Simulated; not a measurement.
Input for (Hf,Sn)O2 alloy cell HfSnO4 (monoclinic (baddeleyite) start):

Input:
```yaml
crystal:
  lattice:
    - [10.490370677, -0.050114549, -0.945885747]
    - [-0.020813062, 4.908560168, 0.001426236]
    - [0.449516219, -0.004777812, 5.739095141]
  atoms:
    - { symbol: Sn, position: [0.126108301, 0.495681744, 0.666624595] }
    - { symbol: Hf, position: [0.625699789, 0.500348523, 0.681122552] }
    - { symbol: Sn, position: [0.375643522, 0.49875508, 0.331168145] }
    - { symbol: Sn, position: [0.874055656, 0.504089452, 0.332115878] }
    - { symbol: Sn, position: [0.374346815, 0.995485155, 0.831689617] }
    - { symbol: Hf, position: [0.874278337, 1.00155705, 0.825799497] }
    - { symbol: Hf, position: [0.12435946, -0.000709281, 0.173231541] }
    - { symbol: Hf, position: [0.626866568, 0.00440452, 0.17953302] }
    - { symbol: O, position: [0.040526641, 0.222928208, 0.890168879] }
    - { symbol: O, position: [0.540190719, 0.221840297, 0.889569695] }
    - { symbol: O, position: [0.461804257, 0.771154695, 0.107131483] }
    - { symbol: O, position: [0.959129779, 0.779231722, 0.109496173] }
    - { symbol: O, position: [0.461565759, 0.726684441, 0.607505308] }
    - { symbol: O, position: [0.960555896, 0.725442319, 0.610639696] }
    - { symbol: O, position: [0.038580494, 0.27212851, 0.389347877] }
    - { symbol: O, position: [0.540789132, 0.279262961, 0.38989787] }
    - { symbol: O, position: [0.208960833, 0.771856252, 0.892885245] }
    - { symbol: O, position: [0.710437253, 0.779701265, 0.89403914] }
    - { symbol: O, position: [0.28906388, 0.225897464, 0.103275849] }
    - { symbol: O, position: [0.789118339, 0.234172624, 0.103068033] }
    - { symbol: O, position: [0.28899837, 0.265007862, 0.601678043] }
    - { symbol: O, position: [0.787916302, 0.272467883, 0.604081307] }
    - { symbol: O, position: [0.210311668, 0.722224966, 0.390890995] }
    - { symbol: O, position: [0.710692197, 0.730386218, 0.395039652] }
basis:
  ecutwfc: 420
  ecutrho_ratio: 4
  xc_grid: 2
kpoints:
  mp_grid: { grid: [2, 4, 4] }
hamiltonian:
  xc: pbe
  dispersion: none
  pseudopotentials: { kind: paw }
scf:
  n_extra_bands: 19
  occupations: { method: fermi_dirac, width: 0.01 }
output:
  forces: true
  stress: true
  eigenstates:
    kpoints:
      - [0.0, 0.0, 0.0]
      - [0.0, -0.5, 0.0]
      - [0.0, 0.0, -0.5]
      - [0.0, -0.5, -0.5]
    e_range: [-4.0, 6.0]
    localisation: true
relax:
  f_tol: 0.03
  max_steps: 90
  cell: { stress_tol: 0.15 }
```

All values below come from PBE (plane waves to 420 eV, PAW). Scalar-relativistic, without spin–orbit coupling. Its k-point mesh 2×4×4, Fermi–Dirac width 0.01 eV.

Task: What does the end of the output print (band table and long remarks left out, numbers rounded to eight decimals)?

Result: 
```
SCF converged after 3 iterations
Free energy (F): -96082.029050 eV
Harris-Foulkes:  -96082.029050 eV  (|F-HF|=1.24e-7)
Internal energy: -96082.029050 eV  (E = F + TS)
E sigma→0 (E₀):  -96082.029050 eV
Fermi energy:    11.806527 eV
--- Per-component energies (eV) ---
  E_band       = -602.462250
  E_kinetic    = 5235.900565
  E_local      = -33694.456275  (includes V_loc(G=0)·N_el)
  E_nonlocal   = -4320.213032
  E_hartree    = 15739.828318
  E_xc         = -3894.948374
  E_vxc        = -2938.499927  (∫ρ·V_xc dr)
  E_paw        = -46830.146459  (= ΣΔE_a)
  E_vpaw       = 3635.107508  (= ΣTr[D̂ρ^β])
  E_aug_tail   = 0.039429  (compensation charges beyond the density's cutoff)
  E_ewald      = -28318.033223
  E_smearing   = 0.000000  (= −TS)
  E_closure    = 0.000000  (closes the sum)
  Σ components = -96082.029050   (vs F -96082.029050, Δ=0.00e0)
--- Forces (eV/Å), atoms counted from 1 ---
  atom   1  Sn     0.00663964     0.00271241    -0.00333224
  atom   2  Hf    -0.00123419     0.00982227     0.00008910
  atom   3  Sn    -0.00206805    -0.00329121    -0.01308132
  atom   4  Sn    -0.00678895     0.00189523    -0.00146541
  atom   5  Sn    -0.00115074     0.00342623     0.00931346
  atom   6  Hf    -0.01154139    -0.00441390     0.00099892
  atom   7  Hf     0.01389675    -0.00077444     0.00456324
  atom   8  Hf    -0.00309413    -0.00763891     0.00015868
  atom   9  O     -0.00006916     0.00276058     0.00120003
  atom  10  O      0.00169454     0.00184725    -0.00162065
  atom  11  O      0.00396528     0.00183787    -0.00063156
  atom  12  O      0.00316375    -0.00057487    -0.00171953
  atom  13  O      0.00080167     0.00242786     0.00328372
  atom  14  O      0.00058814    -0.00168233     0.00135365
  atom  15  O     -0.00321993     0.00130614    -0.00041516
  atom  16  O      0.00179286     0.00257746     0.00682128
  atom  17  O     -0.00732267    -0.00077519    -0.00056004
  atom  18  O     -0.00052937    -0.00235270    -0.00747743
  atom  19  O     -0.00251935    -0.00407072    -0.00160790
  atom  20  O      0.00829788    -0.00106898    -0.00360107
  atom  21  O     -0.00326720    -0.00210251     0.00131146
  atom  22  O      0.00530039    -0.00474852     0.00300158
  atom  23  O     -0.00638627     0.00278057    -0.00027327
  atom  24  O      0.00306465     0.00008793     0.00369143
  max |Σ_I F_I| component: 1.42e-5 eV/Å
--- Stress (GPa, compression-positive) ---
        0.006465       0.004083       0.002263
        0.004083      -0.002630      -0.003341
        0.002263      -0.003341      -0.000842
  P = ⅓ Tr σ = 0.0010 GPa (0.010 kbar)
--- Relaxed structure (5 steps of the walk, 5 accepted, 2 SCFs on fresh bases) ---
  F+E_penalty+E_count = -96082.02905008 eV   max|allowed force component| = 1.390e-2 eV/Å   (the final SCF, on the basis selected at the relaxed cell)
  cell:  # Å, volume = 299.0288 Å³
    - [10.51920410, -0.05195438, -0.89622361]
    - [-0.02164556, 4.88454591, 0.00357284]
    - [0.48152095, -0.00219671, 5.77887431]
  atoms:
    - { symbol: Sn, position: [0.12616556, 0.49697727, 0.66793441] }
    - { symbol: Hf, position: [0.62433540, 0.50290692, 0.68170565] }
    - { symbol: Sn, position: [0.37526206, 0.49819647, 0.33040294] }
    - { symbol: Sn, position: [0.87478389, 0.50263980, 0.33278220] }
    - { symbol: Sn, position: [0.37443443, 0.99580938, 0.83148070] }
    - { symbol: Hf, position: [0.87521221, 1.00373588, 0.82552019] }
    - { symbol: Hf, position: [0.12385261, -0.00092262, 0.17500779] }
    - { symbol: Hf, position: [0.62617903, 0.00235956, 0.18034131] }
    - { symbol: O, position: [0.04018776, 0.22737056, 0.89281131] }
    - { symbol: O, position: [0.54022372, 0.21872502, 0.88795813] }
    - { symbol: O, position: [0.46183778, 0.76730582, 0.10453170] }
    - { symbol: O, position: [0.95930331, 0.77618255, 0.10822282] }
    - { symbol: O, position: [0.46227270, 0.73150870, 0.60393205] }
    - { symbol: O, position: [0.96204922, 0.72658427, 0.60954772] }
    - { symbol: O, position: [0.03738084, 0.27121661, 0.39233196] }
    - { symbol: O, position: [0.54031883, 0.28132977, 0.38862505] }
    - { symbol: O, position: [0.20888281, 0.77261482, 0.89048666] }
    - { symbol: O, position: [0.71074231, 0.78030958, 0.89326996] }
    - { symbol: O, position: [0.28999002, 0.22334132, 0.10614013] }
    - { symbol: O, position: [0.78873590, 0.23437675, 0.10584185] }
    - { symbol: O, position: [0.28839756, 0.26493831, 0.60357944] }
    - { symbol: O, position: [0.78678156, 0.27409106, 0.60647264] }
    - { symbol: O, position: [0.21013462, 0.71860993, 0.38782241] }
    - { symbol: O, position: [0.71253584, 0.72979219, 0.39325105] }
```

Cost: very roughly 9 core-minutes.
